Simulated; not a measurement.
Defect migration in hcp Re: Re vacancy, neutral cell. The step: one Re atom jumps into the vacancy from a nearby Re site; the atom moves 2.76 Å along (0.00, -0.99, 0.00) of the unit cell; the moving atom starts with neighbours 3 Re at 2.72, Re at 2.75, 4 Re at 2.77, Re at 2.79, Re at 2.81, Re at 2.82 Å and ends with Re at 2.71, 2 Re at 2.72, 3 Re at 2.76, 2 Re at 2.77, Re at 2.80, Re at 2.81, Re at 2.82 Å. DFT values are from the program (plane-wave PAW, 420 eV unless said) in a cell of 36 host sites, spin-restricted, static, with no finite-size correction. Forms of the defect that were not tried may lie lower. For the PBE band: the saddle point's order was not checked, and it lies on a symmetry element of the cell, where a band can be held.

```tsv
Level	Forward barrier (eV)	Cost of the band or of the saddle's single point
CHGNet universal potential (has no charge state), its own band	0.65	-
PBE, a 2×2×2 k-point mesh shifted by half a step along c, band relaxed	1.70	very roughly 60 core-minutes
PBE, a 4×4×3 k-point mesh shifted by half a step along c, same geometries	1.90	roughly 6 core-minutes
r2SCAN at 500 eV, a 2×2×2 k-point mesh shifted by half a step along c, same geometries	___	roughly 2.9 core-minutes
```

Problem. Fill in the missing entries.

Solution. 
- r2SCAN at 500 eV, a 2×2×2 k-point mesh shifted by half a step along c, same geometries, Forward barrier (eV): 1.62. The 2×2×2 mesh is not converged: the PBE barrier changes more between the two meshes than the barrier does between the two functionals on the coarse one, so this is no converged r2SCAN barrier.

The program is a quantum-chemistry and plane-wave code.
